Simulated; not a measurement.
## Response to strain in MgB2

Start from MgB2 (space group P6/mmm, No. 191; relaxed with 0.1 eV smearing).

```
MgB2
1.0
    3.07530     0.00000     0.00000
   -1.53765     2.66329     0.00000
    0.00000     0.00000     3.52482
Mg B
1 2
Direct
  0.00000   0.00000   0.00000
  0.66667   0.33333   0.50000
  0.33333   0.66667   0.50000
```

Cartesian axes are those of the cell as printed.

Strains are applied to the cell and any free atomic positions relax; under biaxial strain the out-of-plane vector relaxes too.

Level of theory: PBE, PAW, cutoff 420 eV, scalar-relativistic without spin-orbit coupling.

Notes on the quantities. pressure: mean of the normal stresses, compression positive.

```csv
change,out-of-plane strain,pressure
base,–,0.0 GPa
"biaxial strain −2.50 %, plane normal [001], relaxed out of plane",+0.57 %,8.9 GPa
"biaxial strain −2.00 %, plane normal [001], relaxed out of plane",+0.47 %,6.9 GPa
"biaxial strain −1.00 %, plane normal [001], relaxed out of plane",+0.25 %,3.3 GPa
"biaxial strain −0.50 %, plane normal [001], relaxed out of plane",+0.13 %,1.6 GPa
"biaxial strain +0.50 %, plane normal [001], relaxed out of plane",-0.13 %,-1.5 GPa
"biaxial strain +1.00 %, plane normal [001], relaxed out of plane",(withheld),(withheld)
"biaxial strain +1.50 %, plane normal [001], relaxed out of plane",-0.40 %,-4.4 GPa
"biaxial strain +2.50 %, plane normal [001], relaxed out of plane",-0.69 %,-7.1 GPa
"biaxial strain +3.00 %, plane normal [001], relaxed out of plane",-0.85 %,-8.3 GPa
```

Fill in the withheld entries from the trend.


- biaxial strain +1.00 %, plane normal [001], relaxed out of plane, out-of-plane strain: -0.26 %
- biaxial strain +1.00 %, plane normal [001], relaxed out of plane, pressure: -3.0 GPa

No phonon test of stability was made. The final runs are not spin-polarised.
